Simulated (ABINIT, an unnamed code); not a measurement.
An ABINIT input for a self-consistent single point of ZrNbCN (R3m, 4 atoms in the cell) (DFT, PBEsol, plane waves, PAW (JTH v2.0 PBE PAW, files made for PBE)):

```
# ZrNbCN, JTH v2.0 PBE PAW
pp_dirpath "./"
pseudos "Zr.GGA_PBE-JTH.xml, Nb.GGA_PBE-JTH.xml, C.GGA_PBE-JTH.xml, N.GGA_PBE-JTH.xml"
acell 10.5466737398 10.5466737398 10.5466737398
rprim
         0.2871698202    0.1657975730    0.9434217822
        -0.2871698202    0.1657975730    0.9434217822
         0.0000000000   -0.3315951460    0.9434217822
natom 4
ntypat 4
znucl 40 41 6 7
typat 1 2 3 4
xred
         0.2523500000    0.2523500000    0.2523500000
         0.7467770000    0.7467770000    0.7467770000
         0.0032800000    0.0032800000    0.0032800000
         0.4975930000    0.4975930000    0.4975930000
ecut 26 Ha
pawecutdg 52 Ha
pawxcdev 0
ixc -116133
occopt 3
tsmear 0.1 eV
nband 23
kptopt 1
ngkpt 11 11 11
nshiftk 1
shiftk 0 0 0
nstep 50
tolvrs 1.0e-10
prtwf 0
prtden 0
enunit 2
```

Task: Write the same calculation as an input for the unnamed code.

Result: One input that does it (others would too):

Unnamed-code input:
```yaml
crystal:
  lattice:
    - [1.602712, 0.925326, 5.265293]
    - [-1.602712, 0.925326, 5.265293]
    - [0.000000, -1.850652, 5.265293]
  atoms:
    - { symbol: Zr, position: [0.252350, 0.252350, 0.252350] }
    - { symbol: Nb, position: [0.746777, 0.746777, 0.746777] }
    - { symbol: C, position: [0.003280, 0.003280, 0.003280] }
    - { symbol: N, position: [0.497593, 0.497593, 0.497593] }
kpoints:
  mp_grid: { grid: [11, 11, 11] }
hamiltonian:
  xc: pbesol
  pseudopotentials: { paw: { folder: ./paw }, kind: paw }
scf:
  occupations: { method: fermi_dirac, width: 0.1 }
output:
  forces: true
  eigenvalues: true
  stress: true
```

Basis settings and potentials, where a program has them, do not carry over. This input uses DFT, PBEsol, plane waves, PAW files made with PBE.

The starting cell comes from a database of computed structures (which also holds hypothetical and non-ambient phases and stackings), without a prior relaxation at this level. Its lattice was rescaled by a random factor within 2.5 % of one.
